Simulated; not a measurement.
The reference is ZrSe₂ in the CdI2 type structure (space group P-3m1, No. 164; a = 3.789 Å, c = 6.182 Å; layered, stacked along the Cartesian z axis).

Modification: a free-standing slab of 2 layers (6 atoms, 3 a layer) is cut normal to the stacking axis, with 15 Å of vacuum and the in-plane cell relaxed.

Levels (PAW): r2SCAN+rVV10 (500 eV, no spin-orbit coupling); HSE06 (420 eV, no spin-orbit coupling).

The geometry is relaxed with r2SCAN+rVV10.

| Quantity | Result |
|---|---|
| r2SCAN+rVV10 lowest conduction level above the VBM at special points | M 0.76 eV; Γ 1.41 eV; K 2.17 eV |

With HSE06 at the same geometry, the lowest conduction level above the VBM at special points becomes M 1.11 eV; Γ 1.85 eV; K 2.67 eV (r2SCAN+rVV10: M 0.76 eV; Γ 1.41 eV; K 2.17 eV).

Single points use the geometry relaxed with r2SCAN+rVV10. The hybrid gap comes from the SCF mesh plus the semilocal run's edge points and a few special points and is an upper bound. The levels and masses belong to the bands next to the band gap. Stability against distortions was not tested.
